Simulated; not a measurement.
A bare Pd wire along [110], 9 atoms a period, relaxed period 2.680 Å, atoms relaxed at each strain.

```json
[
 {"strain": "-0.015", "energy (meV a period)": "+24.6", "axial force (nN)": "-2.05"},
 {"strain": "+0.015", "energy (meV a period)": "+19.8", "axial force (nN)": "+1.52"}
]
```

Computed with PBE (plane waves to 420 eV, PAW). Mesh 1×1×22. No spin polarisation, so a magnetic state wasn't tested. It repeats along c; a and b span vacuum. An idealised model, cut from the bulk lattice. Symmetry and one short period hold its shape; lower forms weren't sought. Buckling under compression is shut out by symmetry and the short period. Energies are free energies at a Fermi–Dirac width of 0.05 eV, from the unstrained cell.

Largest distance between nuclei across the axis 7.5 Å.

Q: Work out the axial stiffness dF/dε in two ways, and what it means for a modulus.

A: From the forces: (+1.52 − (-2.05))/0.030 = 119 nN. From the energies: (E₊ + E₋)/(ε² c) = 0.0444 eV/(0.015² × 2.680 Å) = 73.6 eV/Å = 118 nN. The two agree to within 1 %. A modulus needs an area, which is a convention at this size: a disc as wide as the nuclei (7.5 Å) gives 269 GPa, one 2.5 Å wider 152 GPa.
